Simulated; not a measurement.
Band offsets of GaAs less AlAs at a (001) junction, both in the zinc blende type on the lattice of AlAs, plain interfaces, from a 6/8 superlattice relaxed at PBE. Every level ran on that geometry; hybrids on coarser meshes.

Levels used, each named beside its values: PBE (plane waves to 420 eV, PAW); HSE06 (plane waves to 420 eV, PAW); HSE06 with spin-orbit coupling (plane waves to 420 eV, PAW). Geometries and values that name no level are of the first. Values not marked SOC have no spin–orbit coupling; PBE gaps are too small against experiment. Its k-point mesh 8×8×1, Fermi–Dirac width 0.01 eV. HSE06 ran on meshes of its own (5×5×4, 4×4×1, 4×4×3); its edges and gaps are taken over the mesh and over extra points off it, mostly where PBE has its edges.

```tsv
level	valence offset (eV)	conduction offset (eV)	alignment
PBE	+0.46	-0.86	type I
HSE06 edges, PBE line-up	___	___	___
HSE06	___	___	–
HSE06+SOC	___	___	___
```

Complete the blanks.


- HSE06 edges, PBE line-up, valence offset (eV): +0.50
- HSE06 edges, PBE line-up, conduction offset (eV): -0.60
- HSE06 edges, PBE line-up, alignment: type I
- HSE06, valence offset (eV): +0.52
- HSE06, conduction offset (eV): -0.58
- HSE06+SOC, valence offset (eV): +0.53
- HSE06+SOC, conduction offset (eV): -0.56
- HSE06+SOC, alignment: type I

Against the last row, PBE's valence offset differs by -0.07 eV and its conduction offset by -0.30 eV (PBE less that row).
